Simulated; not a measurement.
## Ge₂Sb₂Te₅ (P-3m1, No. 164, 9 atoms in the cell; start mp-3534): band gap by level of theory

No measured value is used here. The layers are stacked Te–Ge–Te–Sb–Te–Sb–Te–Ge–Te (Petrov sequence), with Ge nearest the van der Waals gaps; other stackings of this compound can have other gaps.

```json
[
 {"level (code)": "LDA", "value (eV)": "0.00", "cell (Å³/atom)": "28.34"},
 {"level (code)": "PBEsol", "value (eV)": "0.00", "cell (Å³/atom)": "29.05"},
 {"level (code)": "r²SCAN", "value (eV)": "…", "cell (Å³/atom)": "31.40"},
 {"level (code)": "r²SCAN+rVV10", "value (eV)": "0.00", "cell (Å³/atom)": "30.21"},
 {"level (code)": "HSE06", "value (eV)": "0.00", "cell (Å³/atom)": "29.07"},
 {"level (code)": "PBE0", "value (eV)": "…", "cell (Å³/atom)": "29.07"}
]
```

Q: Some entries are withheld; supply them.

A: 
- r²SCAN, value (eV): 0.03
- PBE0, value (eV): 0.33

Computed values are for a static lattice. Spin–orbit coupling is included only where a level's name says +SOC; with heavier elements it mostly lowers gaps and can invert bands. A gap of zero means that the bands touch or overlap; how far they overlap is not shown.  LDA, PBEsol, r²SCAN, r²SCAN+rVV10: the relaxation could not lower the start's symmetry, so the cell can be a saddle point above a distorted one. HSE06: the run warned that the count of filled bands differs between k points. Values are at the level's own relaxed cell; HSE06 at the PBEsol cell; PBE0 at the PBEsol cell. Cutoffs differ between the levels. Gaps are read on the k mesh of each run: 6×6×2 for HSE06 and PBE0, 18×18×4 for the others. A mesh can miss the band edges, so r²SCAN's tiny gap may be a band overlap, and on so coarse a mesh a hybrid can open a false gap, so PBE0's value needs a check on a denser one. The program's density-functional and Hartree–Fock values are scalar-relativistic unless marked +SOC, with PAW data made under PBE.

A start named mp-… is a Materials Project structure, which need not be a measured phase.
